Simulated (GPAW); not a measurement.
Band structure of TiS₂ (P-3m1, 3 atoms in the cell).

```xyz
3
Lattice="1.6699 -2.8923 0.0000 1.6699 2.8923 0.0000 0.0000 0.0000 5.5826" Properties=species:S:1:pos:R:3 pbc="T T T"
Ti     0.0000     0.0000     0.0000
S      1.6699     0.9641     1.3956
S      1.6699    -0.9641     4.1869
```

Level of theory: PBE, GPAW PAW datasets PBE (gpaw-data 1.0.1) (plane waves; GPAW).

Settings: mode = pw; ecut = 800 eV; xc = PBE; kpts = 11 11 6; mesh shift (steps) = 0 0 0; occupations.name = fermi-dirac; occupations.width = 0.1 eV; nbands = -7; convergence.forces = 0.001 eV/Å; symmetry.symmorphic = false; symmetry.tolerance = 0.0005; maxiter = 100; bandpath_npoints = 40.

The starting cell has typed, rounded lattice constants, without a prior relaxation at this level. Its lattice was rescaled by a random factor within 2.5 % of one. Spin polarisation is off, so a magnetic state, if there is one, cannot be reached.

Levels in eV from the Fermi level, bands 9 to 16:
| point | 9 | 10 | 11 | 12 | 13 | 14 | 15 | 16 |
|---|---|---|---|---|---|---|---|---|
| Γ | -2.90 | 0.04 | 0.18 | 0.18 | 0.56 | 0.56 | 0.99 | 3.75 |
| M | -3.07 | -2.79 | -2.74 | -1.61 | 0.27 | 1.73 | 2.19 | 4.01 |
| K | -4.34 | -2.75 | -2.75 | -2.41 | 1.31 | 2.01 | 2.01 | 3.23 |
| A | -2.85 | -2.60 | -0.02 | -0.02 | 0.54 | 0.54 | 1.72 | 4.11 |
| L | -2.95 | -2.94 | -1.25 | -1.24 | -0.07 | 1.73 | 2.15 | 3.65 |
| H | -3.98 | -3.18 | -2.27 | -2.27 | 1.33 | 1.63 | 1.63 | 3.98 |

Bands cross the Fermi level along this path, so the cell is metallic at this level.
